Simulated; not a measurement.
C: pressure series

The parent structure is C in the graphite type structure (space group P6_3/mmc, No. 194; a = 2.458 Å, c = 6.563 Å; layered, stacked along the Cartesian z axis).

Cell and atoms are relaxed at each pressure.

The values are results of PBEsol-D3(BJ) (plane waves to 420 eV, PAW, no SOC), not measurements.

Notes on the quantities. enthalpy: H = E + PV relative to the base's energy.

```
variant                enthalpy  shortest interatomic distance
----------------  -------------  -----------------------------
base                          –                        1.419 Å
pressure −2 GPa   -0.11 eV/atom                        1.422 Å
pressure −1 GPa   -0.05 eV/atom                        1.420 Å
pressure 0.3 GPa  +0.02 eV/atom                        1.419 Å
pressure 0.7 GPa  +0.04 eV/atom                        1.419 Å
pressure 1.5 GPa  +0.08 eV/atom                        1.418 Å
pressure 3 GPa    +0.16 eV/atom                        1.416 Å
pressure 5 GPa    +0.25 eV/atom                              …
pressure 7.5 GPa  +0.38 eV/atom                        1.412 Å
pressure 10 GPa   +0.49 eV/atom                        1.410 Å
```

Q: Some entries are withheld; estimate them.

A: 
- pressure 5 GPa, shortest interatomic distance: 1.414 Å

All cells were solved on a 15×15×5 k-mesh. Load acts through the strain it causes; cell and atoms are relaxed under it. Stability against distortions was not tested. Competing high-pressure phases were not computed.

The program is a quantum-chemistry and plane-wave code.
